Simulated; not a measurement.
Consider the following.

End structure of the (211) surface of ScAl3 in its 1x1 cell (cut with top plane 2 Al, bottom plane 2 Al), outermost plane spacing 0.84 Å in the ideal cut (one of several cuts of this face), with 2 Al a cell over the bulk's ratio:

```xyz
26
Lattice="5.8071 0.0000 0.0000 0.0000 7.1122 0.0000 0.0000 0.0000 26.5000" Properties=species:S:1:pos:R:3 pbc="T T T"
Al     1.5059     4.6776     8.3058
Al     4.3011     4.6776     8.3058
Al     0.0000     2.2994     8.9348
Sc     2.9035     2.3581     9.0897
Al     4.3570    -0.0154     9.7623
Al     1.4501    -0.0154     9.7623
Al     2.9035     4.7433    10.7615
Sc     0.0000     4.7582    10.7682
Al     1.4373     2.3615    11.5535
Al     4.3698     2.3615    11.5535
Al     0.0000     0.0205    12.3560
Sc     2.9035     0.0172    12.4224
Al     4.3553     4.7415    13.2500
Al     1.4518     4.7415    13.2500
Al     2.9035     2.3502    14.1440
Sc     0.0000     2.3535    14.0776
Al     1.4663     0.0092    14.9465
Al     4.3408     0.0092    14.9465
Al     0.0000     4.7396    15.7385
Sc     2.9035     4.7247    15.7318
Al     4.3536     2.3862    16.7377
Al     1.4535     2.3862    16.7377
Al     2.9035     0.0713    17.5652
Sc     0.0000     0.0126    17.4103
Al     1.3976     4.8053    18.1942
Al     4.4095     4.8053    18.1942
```

Model: 26-atom slab, Al20Sc6, 10.1 Å thick at the start (thin: gaps and levels are the slab's own), 7x6x1 mesh, Fermi-Dirac 0.1 eV, dipole correction, all atoms relaxed; start symmetry kept, larger cells not searched; no spin, no spin-orbit, no U.

**Question.** Give the work function of the top face at the level PBE.

**Answer.** 4.11 eV
